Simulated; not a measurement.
Base system: TiC in the rock salt structure (space group Fm-3m, No. 225; a = 4.333 Å; relaxed with 0.1 eV smearing). Axes: x, y, z lie along the cube axes.

The values are results of PBE, spin-orbit coupling left out, not measurements.

Strains are applied to the cell and any free atomic positions relax.

One change was made to it. Results:

The energy goes up by 1.6 meV/atom; the pressure (mean of the normal stresses, compression positive) stays 0.0 GPa.

Question: What was done to the base?
(A) tensor shear ε_xy = +2.00 %
(B) tensor shear ε_xy = +1.71 %
(C) tensor shear ε_xy = +0.86 %

Answer: C, tensor shear ε_xy = +0.86 %. For comparison, the energy relative to the base in the other runs: tensor shear ε_xy = +1.71 % gives +6.3 meV/atom; tensor shear ε_xy = +2.00 % gives +8.6 meV/atom.

Whether these cells are dynamically stable was not tested. All final runs are without spin polarisation.
